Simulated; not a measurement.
How far PBE and PBEsol part for hypothetical P6_3mc GeSe, isotropic strain +3.72 %

Consider GeSe in the wurtzite structure (space group P6_3mc, No. 186; a = 4.790 Å, c = 5.862 Å; a hypothetical phase, not in the database extracts checked).

(Cell as relaxed with PBE.)

Levels (PAW, earlier PAW set): PBE (420 eV, no spin-orbit coupling); PBEsol (420 eV, scalar-relativistic without spin-orbit coupling).

Each level relaxes its own structure.

```csv
base,PBE,PBEsol
volume per atom,29.12 Å³,27.31 Å³
lattice parameter a,4.790 Å,4.710 Å
band gap,0.92 eV,0.54 eV
```

The change: every lattice vector is stretched by 3.72 %; the atoms relax in the strained cell.

| quantity | PBE | PBEsol |
|---|---|---|
| gap character | indirect, M–K (at k = (1/4, 3/8, 0) in the run's primitive reciprocal basis) → K–Γ (73 % along) | indirect, M–K (60 % along) → K–Γ (73 % along) |
| energy relative to the base (free energy F) | +33 meV/atom | +37 meV/atom |
| band gap | 1.10 eV | 0.97 eV |
| shift of the gap caused by the change | +0.17 eV | +0.43 eV |

Both find an indirect gap from the M–K line to the K–Γ line; PBE's energy relative to the base lies 4.1 meV/atom below PBEsol's; PBE's band gap lies 0.124 eV above PBEsol's; PBE's shift of the gap caused by the change lies 0.26 eV below PBEsol's. Neither level is exact; PBEsol is the comparison here, not a measurement.

No phonon test of stability was made.
